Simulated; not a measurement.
A computed series for CoAs3: pressure series

Start from CoAs3 (space group Im-3, No. 204; a = 8.151 Å; non-magnetic).

Cell and atoms are relaxed at each pressure.

Calculations: PBEsol (plane waves to 420 eV, PAW, no SOC).

| pressure (GPa) | volume per atom (Å³/atom) |
|---|---|
| -2 | 17.192 |
| -1 | ? |
| 0 | 16.921 |
| 0.3 | 16.884 |
| 0.7 | 16.831 |
| 1.5 | 16.732 |

Question: Fit the third-order Birch–Murnaghan form P(V) = (3B₀/2)[(V₀/V)^(7/3) − (V₀/V)^(5/3)]·[1 + (3/4)(B₀′ − 4)((V₀/V)^(2/3) − 1)] (squares taken in P) to the rows shown and predict the withheld row.

Answer: Least squares on the printed values gives V₀ = 16.922 Å³/atom, B₀ = 130 GPa, B₀′ = 3.9; this predicts 17.054 Å³/atom, and the run gives 17.053 Å³/atom, in agreement.

Load acts through the strain it causes; cell and atoms are relaxed under it. Whether these cells are dynamically stable was not tested. Starting moments died away, wholly or in part, for the base; another magnetic solution may exist. All final runs are without spin polarisation.

The program is a first-principles code.
